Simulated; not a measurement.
Start from LiCl in the rock salt structure (space group Fm-3m, No. 225; a = 5.150 Å). Axes: x, y, z lie along the cube axes.

All numbers come from PBE, spin-orbit coupling left out.

The change: the cell is compressed by 3.00 % along z with no lateral relaxation; the atoms relax in the strained cell.

Question: Predict the stress tensor and what it implies for the stiffness.

Answer: Stress of the strained cell less that of the base (GPa, compression positive):
```
   0.71    0.00    0.00
   0.00    0.71    0.00
   0.00    0.00    1.88
```

Then −Δσ_ii/ε with ε = -0.0300 gives secant stiffness values (nonlinear terms included at this strain): C33 ≈ 63 GPa, C13 ≈ 24 GPa and C23 ≈ 24 GPa.

Whether these cells are dynamically stable was not tested.
